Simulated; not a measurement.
MgS: response to strain

Take MgS in the rock salt structure (space group Fm-3m, No. 225; a = 5.230 Å) as the base. Axes: x, y, z lie along the cube axes.

Strains are applied to the cell and any free atomic positions relax; under biaxial strain the out-of-plane vector relaxes too.

Levels (PAW, earlier PAW set): PBE (420 eV, no SOC); r2SCAN (500 eV, scalar-relativistic without spin-orbit coupling).

The base cell above is that of PBE; each level relaxes its own structures.

```json
[
 {"case": "biaxial strain −4.72 %, plane normal [001], relaxed out of plane", "band gap, PBE": "2.63 eV", "band gap, r2SCAN": "3.33 eV"},
 {"case": "biaxial strain −4.53 %, plane normal [001], relaxed out of plane", "band gap, PBE": "2.63 eV", "band gap, r2SCAN": "3.33 eV"},
 {"case": "biaxial strain −2.20 %, plane normal [001], relaxed out of plane", "band gap, PBE": "2.67 eV", "band gap, r2SCAN": "3.38 eV"},
 {"case": "biaxial strain +3.66 %, plane normal [001], relaxed out of plane", "band gap, PBE": "2.43 eV", "band gap, r2SCAN": "3.13 eV"},
 {"case": "isotropic strain −4.33 %", "band gap, PBE": "3.03 eV", "band gap, r2SCAN": "3.74 eV"},
 {"case": "isotropic strain +2.22 %", "band gap, PBE": "2.61 eV", "band gap, r2SCAN": "3.32 eV"},
 {"case": "uniaxial strain ε_yy = −1.25 %", "band gap, PBE": "2.72 eV", "band gap, r2SCAN": "3.43 eV"},
 {"case": "uniaxial strain ε_zz = +1.04 %", "band gap, PBE": "2.69 eV", "band gap, r2SCAN": "3.40 eV"},
 {"case": "tensor shear ε_xz = +0.49 %", "band gap, PBE": "2.71 eV", "band gap, r2SCAN": "3.42 eV"},
 {"case": "strain tensor (xx, yy, zz, yz, xz, xy) = (−0.22, +2.03, +1.34, +0.73, +0.17, −0.10) %", "band gap, PBE": "2.54 eV", "band gap, r2SCAN": "3.24 eV"},
 {"case": "tensor shear ε_xy = +2.92 %", "band gap, PBE": "2.36 eV", "band gap, r2SCAN": "3.03 eV"}
]
```

PBE lies below r2SCAN in every row, by 0.67 eV to 0.71 eV. They put the cases in the same order.

Stability against distortions was not tested.
